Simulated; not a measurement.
The reference is Rh in the fcc (Cu type) structure (space group Fm-3m, No. 225; relaxed with 0.1 eV smearing).

```xyz
1
Lattice="0.0000 1.9160 1.9160 1.9160 0.0000 1.9160 1.9160 1.9160 0.0000" Properties=species:S:1:pos:R:3 pbc="T T T"
Rh     0.0000     0.0000     0.0000
```

Cartesian axes are those of the cell as printed.

All numbers come from plane-wave PAW DFT at the PBE level (unnamed code 420 eV), no spin-orbit coupling.

For the base:

The shortest interatomic distance is 5.120 bohr.

One thing is altered: the cell is compressed by 3.00 % along z with no lateral relaxation, atoms relaxed at fixed cell.

Question: Estimate the effect on the shortest interatomic distance and stress.

Answer: The shortest interatomic distance shrinks by 0.076 bohr (5.120 bohr → 5.044 bohr); the stress (xx, yy, zz, yz, xz, xy; compression positive) is (6.1, 6.1, 13.4, 0.0, 0.0, 0.0) GPa.

The cells carry an imposed strain or load. Stability against distortions was not tested. All final runs are without spin polarisation.
